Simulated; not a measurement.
# PBE against PBEsol: KCl, isotropic strain +4.20 %

The reference is KCl in the rock salt structure (space group Fm-3m, No. 225; a = 6.3812 Å).

(Cell as relaxed with PBE.)

Levels (PAW): PBE (420 eV, spin-orbit coupling left out); PBEsol (420 eV, spin-orbit coupling left out).

Each level relaxes its own structure.

```tsv
base	PBE	PBEsol
volume per atom	32.48 Å³	30.43 Å³
lattice parameter a	6.381 Å	6.244 Å
band gap	5.05 eV	5.10 eV
```

Perturbation: every lattice vector is stretched by 4.20 %, atoms relaxed at fixed cell.

```json
[
 {"quantity": "energy relative to the base (free energy F)", "PBE": "+22 meV/atom", "PBEsol": "+24 meV/atom"},
 {"quantity": "electron mass", "PBE": "0.47 mₑ (at Γ)", "PBEsol": "0.46 mₑ (at Γ)"},
 {"quantity": "band gap", "PBE": "4.67 eV", "PBEsol": "4.73 eV"},
 {"quantity": "pressure", "PBE": "-1.49 GPa", "PBEsol": "-1.68 GPa"}
]
```

PBE's energy relative to the base lies 1.3 meV/atom below PBEsol's; PBE's band gap lies 0.06 eV below PBEsol's; PBE's pressure lies 0.185 GPa above PBEsol's. Neither level is exact; PBEsol is the comparison here, not a measurement.

Effective masses come from finite differences of ±0.01 Å⁻¹. Stability against distortions was not tested.
